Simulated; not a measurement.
Base system: FeSbO$_{4}$ (space group Cmmm, No. 65; a = 6.472 Å, b = 6.719 Å, c = 3.103 Å; ferromagnetic; a cell from a computed database, its experimental status unchecked).

The values are results of Kohn–Sham DFT with the PBEsol+U (U_eff on d states: Fe 5.30 eV) functional, run with PAW and 420 eV plane waves, without spin-orbit coupling, not measurements.

Each order is relaxed in cell and atoms; arrows give the starting signs on the magnetic atoms, and q is in reciprocal axes of the 6-atom primitive cell, not of the conventional cell above.

One change was made to it. Results:

The band gap becomes zero (base: 1.10 eV); the energy rises by 0.36 eV/atom (to 0.01 eV only: unlike meshes or grids); the volume per atom decreases by 0.88 Å³ to 10.36 Å³.

Question: Name the change that was made.
(A) ↑↓ start, q = (0, 0, 1/2), 12 atoms
(B) ↑↓ start, q = (1/2, 1/2, 1/2), 12 atoms
(C) non-magnetic
(D) ↑↓ start, q = (1/2, 1/2, 0), 12 atoms

Answer: C, non-magnetic. For comparison, the band gap in the other runs: ↑↓ start, q = (1/2, 1/2, 1/2), 12 atoms gives 1.64 eV; ↑↓ start, q = (1/2, 1/2, 0), 12 atoms gives 1.30 eV; ↑↓ start, q = (0, 0, 1/2), 12 atoms gives 1.61 eV.

The magnetic state is the one reached from the starting moments; the real material's order can differ, and small cells can't hold many antiferromagnetic ones. With Sb present, leaving out spin-orbit coupling can change the band edges. Whether these cells are dynamically stable was not tested. Where the two band edges lie in opposite spin channels, the gap is a spin-flip gap. Spin-polarised in the final run: base, ↑↓ start, q = (1/2, 1/2, 1/2), 12 atoms, ↑↓ start, q = (1/2, 1/2, 0), 12 atoms and ↑↓ start, q = (0, 0, 1/2), 12 atoms; the other runs are not. The U values are a database's picks, fitted on other projectors than the ortho-atomic ones used here.
